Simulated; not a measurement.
CaO under load (space group R-3m), r2SCAN, rigid bands. Condition of this run: biaxial stress in (111) of 2.2 GPa (compression positive) (the target of the relaxation). Band gap 4.17 eV, N_c = 3.80e19 cm⁻³ and N_v = 1.06e20 cm⁻³ at 300 K, conductivity masses of 0.562 mₑ (electrons) and 1.44 mₑ (holes). Take k_BT = 0.02585 eV.

Problem. Find the intrinsic carrier density and the intrinsic Fermi level.

Solution. n_i = √(N_c N_v) exp(−E_g/2k_BT) = 6.35e19 × exp(−80.65) = 6.0e-16 cm⁻³. The level lies (k_BT/2) ln(N_v/N_c) = 13 meV from mid-gap (positive towards the conduction band). Each 0.1 eV added to the gap lowers n_i by a factor of 6.9.

Problem. What thermal injection velocity √(2k_BT/πm) limits a ballistic channel?

Solution. 7.18e6 cm/s for electrons and 4.48e6 cm/s for holes, a ratio of √(m_h/m_e) = 1.60, for dilute carriers.

Problem. A film of it is 2 nm thick. Estimate the confinement energies in an infinite well.

Solution. ħ²π²/(2m t²) = 0.376 eV·nm²/(m/mₑ × t²) gives 167 meV for electrons and 65.3 meV for holes, so the gap would widen to about 4.40 eV. Finite barriers and nonparabolic bands lower this, and with several valleys or bands the heaviest mass along the normal sets the lowest level, not this average.

Rigid bands with the computed gap; masses take one relaxation time for all states. Spin-orbit coupling is left out; where it splits the top of the valence band, N_v and the p-type Seebeck coefficient come out somewhat high without it. Geometry: cell and atoms relaxed with PBEsol.
